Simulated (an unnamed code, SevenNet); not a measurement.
# How the lattice parameter c of LiAlO2 (R-3m, No. 166, 4 atoms in the cell; start mp-8001; the layered α phase, not the tetragonal γ phase) moves with the method

No measured value is used here.

| level (code) | value (Å) |
|---|---|
| SevenNet-l3i5 | 14.392 |
| LDA (unnamed code) | (withheld) |
| PBE (unnamed code) | 14.348 |
| PBE-D3(BJ) (unnamed code) | 14.097 |
| r²SCAN (unnamed code) | 14.157 |

Problem. Some entries are withheld; supply them.

Solution. 
- LDA (unnamed code), value (Å): 13.940

All levels' cells have the start's R-3m symmetry; distortions that lower it were not tested. Cutoffs differ between the levels. The unnamed code's density-functional and Hartree–Fock values are scalar-relativistic unless marked +SOC, with PAW data made under PBE.

Machine-learned potentials (SevenNet-l3i5) are trained on DFT data: a solid inside that data is no test of them.

A start named mp-… is a Materials Project structure.
